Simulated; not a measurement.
Cl on the 1x1 (100) surface of fcc Cu, one in a 1x1 cell, energies for each (6.6 Å²). This is a full, crowded monolayer with Cl atoms only 2.6 Å apart, so the energies and the order of sites don't hold for lower coverages, where Cl binds strongly in the hollow. Energies are against ½ Cl2(g), without zero-point or thermal terms; each row is named by its start.

Level of theory: PBE (plane waves to 420 eV, PAW).

Slab: 4 Cu atoms, 5.3 Å thick at the start under the adsorbate (thin: gaps and levels are the slab's own); k 12x12x1, smearing 0.1 eV, dipole-corrected; 2 atoms held, the rest relaxed; each run with such symmetry as its start has; no spin, no spin-orbit, no U, no dispersion correction.

A negative adsorption energy means that the adsorbate is more stable on the surface than in its reference. Heights count from the host atoms within 0.3 Å of the top one.

```json
[
 {"starting site": "top Cu", "E_ads (eV)": "-0.07", "height (Å)": "2.32", "nearest host atom (Å)": "Cu 2.32", "bonded to": "Cu", "Δ work function (eV)": "[?]", "lateral drift (Å)": "0.0"},
 {"starting site": "hollow Cu-Cu-Cu-Cu over Cu at depth 1.8 Å", "E_ads (eV)": "0.18", "height (Å)": "2.30", "nearest host atom (Å)": "Cu 2.93", "bonded to": "none within bonding distance", "Δ work function (eV)": "0.88", "lateral drift (Å)": "0.0"},
 {"starting site": "bridge Cu-Cu (span 2.6 Å)", "E_ads (eV)": "0.03", "height (Å)": "2.15", "nearest host atom (Å)": "Cu 2.51", "bonded to": "2 Cu", "Δ work function (eV)": "0.56", "lateral drift (Å)": "0.0"}
]
```

Problem. What belongs in the gaps?

Solution. 
- top Cu, Δ work function (eV): 0.64
